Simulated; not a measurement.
# Convergence test for the (110) slab of AlAs (cut from a parent of space group no. 216; 16 atoms in the cell)

```yaml
crystal:
  lattice:
    - [5.67580, 0.00000, 0.00000]
    - [0.00000, 8.02679, 0.00000]
    - [0.00000, 0.00000, 16.02010]
  atoms:
    - { symbol: Al, position: [0.99480, 0.61935, 0.43413] }
    - { symbol: Al, position: [0.48920, 0.37077, 0.31841] }
    - { symbol: Al, position: [0.47200, 0.87476, 0.31436] }
    - { symbol: Al, position: [0.99886, 0.13290, 0.43790] }
    - { symbol: Al, position: [0.99932, 0.12002, 0.68902] }
    - { symbol: Al, position: [0.50853, 0.88728, 0.56160] }
    - { symbol: Al, position: [0.50981, 0.38101, 0.55708] }
    - { symbol: Al, position: [0.99996, 0.62188, 0.68538] }
    - { symbol: As, position: [0.74128, 0.61285, 0.31280] }
    - { symbol: As, position: [0.25456, 0.87116, 0.44098] }
    - { symbol: As, position: [0.24800, 0.37790, 0.44218] }
    - { symbol: As, position: [0.76053, 0.13165, 0.31317] }
    - { symbol: As, position: [0.75320, 0.11688, 0.55396] }
    - { symbol: As, position: [0.25808, 0.37252, 0.69052] }
    - { symbol: As, position: [0.25559, 0.87720, 0.69047] }
    - { symbol: As, position: [0.75630, 0.63186, 0.55806] }
```

Level of theory: PBE, PAW files (plane waves).

The starting cell comes from a database of computed structures (which also holds hypothetical and non-ambient phases and stackings), without a prior relaxation at this level. The slab is cut from that crystal, and its faces are unrelaxed. Its atoms were displaced at random. Spin polarisation is off, though cut faces can carry moments; a gap of a slab can lie between surface states. In the base run, forces exceed 1 eV/Å.

Held fixed: basis.ecutwfc = 420 eV; kpoints.mp_grid.grid = 3 2 1; hamiltonian.xc = pbe; hamiltonian.pseudopotentials = {kind: paw} (the program's default PAW files); scf.occupations.method = fermi_dirac; scf.occupations.width = 0.1 eV; efield.axis = 3; efield.dipole_correction = true.

ΔF is the free energy per atom less that of the last row (16).

```tsv
basis.ecutrho_ratio	ΔF (meV/atom)	largest force (eV/Å)	gap on the mesh (eV)
2	-0.25	2.422	0.580
3	0.00	2.422	0.580
4	0.00	2.422	0.580
5	0.00	2.422	0.580
6	0.00	2.422	0.580
8	0.00	2.422	0.580
10	0.00	2.422	0.580
12	0.00	2.422	0.580
16	0.00	2.422	0.580
```

Energy within 1 meV/atom of the last row: from basis.ecutrho_ratio = 2 on, the coarsest one.

Largest force within 0.005 eV/Å of the last row: from basis.ecutrho_ratio = 2 on, the coarsest one. The value it settles on is 2.422 eV/Å at this level of theory and with the other settings as held.

Gaps are taken between levels on the mesh.

Keys are those of the program.
